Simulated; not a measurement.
The starting structures come from a database of crystals and need not be the phases stable at ambient conditions.

 Where the default PAW files enter, the runs use the earlier of the program's two default sets.

Given:

```xyz
20
Lattice="3.8085 0.0000 0.0000 -1.9042 3.2982 0.0000 0.0000 0.0000 31.1364" Properties=species:S:1:pos:R:3 pbc="T T T"
Zn     0.0000     0.0000    18.6818
Zn     1.9042     1.0994     6.2304
Zn     1.9042     1.0994    24.9091
Zn     0.0000     2.1988    21.7923
Zn     0.0000     0.0000     9.3409
Zn     0.0000     0.0000     0.0000
Zn     0.0000     2.1988    28.0258
Zn     1.9042     1.0994    15.5682
Zn     0.0000     2.1988     3.1167
Zn     0.0000     2.1988    12.4545
S      0.0000     0.0000     2.3383
S      0.0000     0.0000    21.0139
S      0.0000     2.1988    30.3548
S      0.0000     2.1988    14.7898
S      1.9042     1.0994    17.9034
S      0.0000     2.1988    24.1276
S      1.9042     1.0994     8.5625
S      0.0000     2.1988     5.4489
S      0.0000     0.0000    11.6761
S      1.9042     1.0994    27.2443
```

Space group of this cell: P3m1. The cell is taken as given.

Computed with r2SCAN (plane waves, PAW).

The current runs along the normal of the first two printed vectors; no spin-orbit coupling. Scaled by the factor s: all lengths (ions clamped). Meshes 12×12×1 and 12×12 across the current in all rows.

| s | mean pressure (GPa) | slowest mid-gap decay constant κ (1/Å) |
|---|---|---|
| 0.98 | 5.5 | ? |
| 1.00 | 0.1 | 0.174 |
| 1.02 | -4.0 | 0.162 |

Take the slope of the slowest mid-gap decay constant κ against ln s from the two given rows, extrapolate to s = 0.98, and say what the run there gives.

Slope = (0.162 − 0.174) / ln 1.02 = -0.606 1/Å. The line gives 0.174 + (-0.606) × ln 0.98 = 0.186 1/Å. The run gives 0.185 1/Å, which agrees with the line within the rounding of the table.
